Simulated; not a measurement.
# Parameter sweep on LiRhF₆ (R-3, 8 atoms in the cell)

```xyz
8
Lattice="2.5101 1.4492 4.5196 -2.5101 1.4492 4.5196 0.0000 -2.8984 4.5196" Properties=species:S:1:pos:R:3 pbc="T T T"
Li     0.0000     0.0000     6.7794
Rh     0.0000     0.0000     0.0000
F     -1.6441    -0.2127     7.9613
F      1.0063    -1.3175     7.9613
F      0.6378     1.5302     7.9613
F      1.6441     0.2127     5.5975
F     -1.0063     1.3175     5.5975
F     -0.6378    -1.5302     5.5975
```

Base run A: PBEsol, default PAW files made with PBE, self-consistent single point.

Its settings: basis.ecutwfc = 420 eV; kpoints.mp_grid.grid = 7 7 7; hamiltonian.xc = pbesol; hamiltonian.pseudopotentials = {kind: paw} (the program's default PAW files); scf.occupations.method = fermi_dirac; scf.occupations.width = 0.05 eV.

The starting cell comes from a database of published, mostly measured structures (it also holds non-ambient and calculated ones), without a prior relaxation at this level. Spin polarisation is off, though Rh⁵⁺ (4d⁴) is expected to carry a moment. The runs thus describe a non-magnetic metallic state, not the ground state, and the smearing shifts hold for that state only. The program's pressure includes its estimate of the finite-basis (Pulay) stress.

ΔF is the free energy per atom less that of run A. 

Run A gave: pressure (GPa) 1.82; largest force (eV/Å) 0.406; TS (meV/atom) 14.1.

Runs:
- B: scf.occupations.method, scf.occupations.width = gaussian, 0.05 eV
- C: scf.occupations.method, scf.occupations.width = gaussian, 0.1 eV
- D: scf.occupations.method, scf.occupations.width = fermi_dirac, 0.2 eV
- E: scf.occupations.method, scf.occupations.width = fermi_dirac, 0.3 eV
- F: scf.occupations.method, scf.occupations.width = methfessel_paxton, 0.05 eV
- G: scf.occupations.method, scf.occupations.width = methfessel_paxton, 0.2 eV
- H: scf.occupations.method, scf.occupations.width = cold, 0.2 eV
- I: scf.occupations.method, scf.occupations.width = cold, 0.3 eV
- J: scf.occupations.method, scf.occupations.width = tetrahedron, default

**Question.** What does run F change against A?

**Answer.** The free energy goes up by 7.9 meV/atom, the pressure goes from 1.82 to 1.69 GPa and the largest force moves little (0.406 to 0.410 eV/Å).

**Question.** What does run H change against A?

**Answer.** The free energy goes up by 6.0 meV/atom, the pressure hardly changes (1.82 to 1.78 GPa) and the largest force hardly changes (0.406 to 0.407 eV/Å).

**Question.** What does run G change against A?

**Answer.** The free energy goes up by 5.3 meV/atom, the pressure hardly changes (1.82 to 1.79 GPa) and the largest force hardly changes (0.406 to 0.407 eV/Å).

```tsv
run	ΔF (meV/atom)	pressure (GPa)	largest force (eV/Å)	TS (meV/atom)
A	0.00	1.82	0.406	14.1
B	6.6	1.72	0.409	2.7
C	2.8	1.78	0.407	9.5
D	-60.3	2.18	0.394	90.2
E	-106.5	2.29	0.397	141.3
F	7.9	1.69	0.410	0.2
G	5.3	1.79	0.407	7.4
H	6.0	1.78	0.407	6.6
I	1.34	1.92	0.402	17.4
J	8.0	1.69	0.410	0.3
```

Keys are those of the program.
